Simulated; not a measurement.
zincblende AlP (F-43m): a fit under hydrostatic pressure (both signs)

Cell and atoms relaxed with r2SCAN to each stress σ (compression positive); gaps by r2SCAN with spin-orbit coupling, rigid bands (plane waves, PAW). Unloaded cell: a = b = c = 3.874 Å, α = β = γ = 60.00°.

```csv
σ (GPa),ln(V/V₀) (%),gap (eV)
0,0,1.909
-2.00,2.32,1.950
2.00,-2.12,1.870
10.00,-9.18,1.727
```

### Question
Fit E_g = 1.909 eV + aσ + bσ² and ε = cσ + dσ² to the loaded rows by least squares.

### Answer
a = -0.0200 eV/GPa, b = 1.83e-04 eV/GPa²; c = -1.11 %/GPa, d = 0.0194 %/GPa².

### Question
One run was withheld, at σ = 5.00 GPa. Predict its gap and its ln(V/V₀), then set them beside the run.

### Answer
E_g = 1.909 + (-0.0200)(5.00) + (1.83e-04)(5.00)² = 1.814 eV and ε = (-1.11)(5.00) + (0.0194)(5.00)² = -5.07 %. The run gave 1.814 eV and -4.99 %, misses of 0.000 eV and 0.08 percentage points.

Gaps are resolved to about 0.01 eV; third decimals are kept for the arithmetic. Every relaxation keeps the zincblende phase (space group F-43m under this load), so a transition, a distortion that breaks the symmetry or fracture can't show.
